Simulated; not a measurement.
Consider SnS (space group Cmcm, No. 63; a = 4.0547 Å, b = 11.3473 Å, c = 4.0599 Å; a molecular crystal).

Method: plane-wave PAW DFT at the PBE-D3(BJ) level (unnamed code 420 eV), no SOC, earlier PAW set.

One change was made to it. Results:

```csv
quantity,base,after
band gap,0.18 eV,0.38 eV
volume per atom,23.35 Å³,24.91 Å³
```

Task: What was done to the base?
A) pressure −2 GPa
B) pressure −1 GPa
C) pressure 100 GPa

Result: A, pressure −2 GPa. For comparison, the band gap in the other runs: pressure 100 GPa gives zero; pressure −1 GPa gives 0.27 eV.

A case with no gap was solved on a k-mesh chosen for an insulator, which is coarse for it. From pressure 100 GPa on, the axis ratios lie over 15 % from the base's, so the cell there is far from its starting form. Load acts through the strain it causes; cell and atoms are relaxed under it. No phonon test of stability was made. Competing high-pressure phases were not computed. The final runs are not spin-polarised. The D3 term's C6 switches between coordination references near this geometry, which can add small steps to energies. A zero or small gap of SnS can be the functional's error rather than a property of the material.
